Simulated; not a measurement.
Defect: interstitial Ca in rutile TiO2, charge state +2. Method: PBE, PAW (plane waves to 420 eV).

Settings: 72 host sites, the relaxed PBE lattice, a 2×2×2 k-point mesh shifted by half a step, smearing 0.01 eV, spin-restricted, no image-charge correction. Static, classical nuclei. The charge state is imposed; whether it is stable for some Fermi level was not computed. Sites that were not tried may lie lower.

The step: several atoms move together, Ti the farthest; the atom moves 2.11 Å along (0.02, 0.45, 0.01) of the unit cell; at the start the Ca atom holds a host Ti site and a host atom stands off its site; at the end the Ca atom holds a host Ti site and a host atom stands off its site; the moving atom starts with neighbours O at 1.86, 2 O at 1.87, O at 1.91, O at 2.14, O at 2.21 Å and ends with 2 O at 1.85, O at 1.87, O at 2.07, O at 2.10, O at 2.24 Å.

**Question.** Predict the migration barrier of this step from PBE, PAW.

**Answer.** 103 kJ/mol, the same both ways. At the saddle the moving atom has neighbours O at 1.81, O at 1.82, O at 1.83, O at 1.88 Å. The saddle point's order was not checked, and it lies on a symmetry element of the cell, where a band can be held.
